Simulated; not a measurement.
**Ti (P6/mmm): resistivity and electron-phonon coupling**

```
CELL_PARAMETERS angstrom
      4.51372     0.00000     0.00000
     -2.25686     3.90900     0.00000
      0.00000     0.00000     2.79935
ATOMIC_POSITIONS crystal
  Ti 0.00000 0.00000 0.00000
  Ti 0.33333 0.66667 0.50000
  Ti 0.66667 0.33333 0.50000
```

These are PBEsol, DFPT electron-phonon coupling, linearised Boltzmann equation (plane waves, PAW, scalar-relativistic) values and carry that method's errors. Geometry: relaxed with this functional, without spin-orbit coupling.

```json
{
 "resistivity at 300 K": "51 μΩ·cm",
 "electron mean free path at 300 K (weighted by the current that each state carries)": "3.0 (x), 3.0 (y), 3.5 (z) nm",
 "resistivity times mean free path for one path shared by all states (from the Fermi surface's area)": "13.3 (x), 13.3 (y), 15.6 (z) ×10⁻¹⁶ Ω·m²",
 "electron-phonon coupling λ": "0.47",
 "transport coupling λ_tr": "0.47",
 "logarithmic_mean_phonon_energy": "20 meV",
 "density of states at the Fermi level": "1.28 states/(eV·spin·cell)"
}
```

A metal at this level (no band gap). Only scattering by harmonic phonons is included (no impurities, grain boundaries, electron-electron scattering or thermal expansion). Spin-orbit coupling is left out. Halving the electron mesh (24x24x32) moves the resistivity by up to 4 % at 300 K, the mean free path by up to 8 %, the coupling by up to 3 %. Smearing 0.20 eV; phonons on a 4x4x5 q mesh, which this run doesn't test and which matters most at low temperature.

Ti (P6/mmm) is not the form stable at room temperature and pressure; it is a metastable, high-pressure, high- or low-temperature or hypothetical form.
